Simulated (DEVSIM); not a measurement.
System: TiN/SiON/SiO2/n-Si capacitor, at 400 K.

```
layer (left to right)  material  thickness (nm)  Nd (cm⁻³)
---------------------  --------  --------------  ---------
1                          SiON            23.0          -
2                          SiO2            1.50          -
3                            Si             630     8.4e17
```

Metal gate on the left, work function 4.7 eV. Fixed charge at the semiconductor interface 3.8e10 cm⁻² (in units of +e); interface traps 1e11 cm⁻² eV⁻¹, uniform in energy, neutral level at 0.7 of the gap above the valence band.

This is a model device: material constants are rounded textbook-type values typed into the input, and sizes, dopings and lifetimes were drawn at random. Values at 300 K; Nc and Nv go as T^1.5, mobilities as T to minus their exponent, the gap by Varshni's rule with the affinity fixed.

| parameter | SiON | SiO2 | Si |
|---|---|---|---|
| gap (eV) | 7 | 9 | 1.124 |
| affinity (eV) | 1.4 | 0.9 | 4.05 |
| permittivity | 5.5 | 3.9 | 11.7 |
| Nc (cm⁻³) | - | - | 2.86e19 |
| Nv (cm⁻³) | - | - | 3.1e19 |
| Varshni α (eV/K) | - | - | 0.000473 |
| Varshni β (K) | - | - | 636 |

Simulated with DEVSIM: 1D Poisson equation in equilibrium, Boltzmann statistics, complete ionisation; no quantum confinement or tunnelling. Metal contacts follow the ideal Schottky-Mott rule: no Fermi-level pinning, no interface dipoles.

**Question.** Give the band bending (positive: bands bend down) and minority sheet density.

**Answer.** 
```tsv
Vg (V)	ψs (V)	minority carriers (cm⁻²)
-5	-0.956	2.3e12
-4.25	-0.935	1.4e12
-3.5	-0.901	6.0e11
-2.75	-0.791	2.8e10
-2	-0.532	< 1e8
-1.25	-0.305	< 1e8
-0.5	-0.132	< 1e8
0.25	-0.024	< 1e8
1	0.037	< 1e8
1.75	0.074	< 1e8
2.5	0.099	< 1e8
3.25	0.118	< 1e8
4	0.134	< 1e8
```
